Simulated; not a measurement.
Start from OsSb2 (space group Pnnm, No. 58; a = 5.955 Å, b = 6.688 Å, c = 3.205 Å). Axes: x, y, z lie along a, b, c of the conventional cell.

Modification: the cell is stretched by 0.89 % along y with no lateral relaxation, atoms relaxed at fixed cell.

Levels (PAW): PBEsol (420 eV, scalar-relativistic without spin-orbit coupling); PBEsol+SOC (420 eV, spin-orbit coupling included).

The geometry is relaxed with PBEsol.

PBEsol smallest direct gap: 0.80 eV
PBEsol gap character: indirect, R → k = (0, 0, 0.267) in the run's primitive reciprocal basis
PBEsol lowest conduction level above the VBM at special points: Z 1.09 eV; T 1.10 eV; R 1.12 eV; U 1.45 eV
PBEsol width of the top valence band: 0.87 eV

With PBEsol+SOC at the same geometry, the smallest direct gap falls by 0.04 eV to 0.76 eV; the gap character changes from indirect, R → k = (0, 0, 0.267) in the run's primitive reciprocal basis to indirect, Y–T (31 % along) → k = (0, 0, 0.267) in the run's primitive reciprocal basis; the lowest conduction level above the VBM at special points changes from Z 1.09 eV; T 1.10 eV; R 1.12 eV; U 1.45 eV to Z 1.09 eV; T 0.94 eV; R 1.15 eV; U 1.41 eV; the width of the top valence band decreases by 0.056 eV (0.87 eV → 0.82 eV).

Single points use the geometry relaxed with PBEsol. Differences between runs with and without spin-orbit coupling are approximate. Spin-orbit coupling, missing from the scalar runs, can matter with Os and Sb. The cells carry an imposed strain or load. Whether these cells are dynamically stable was not tested.
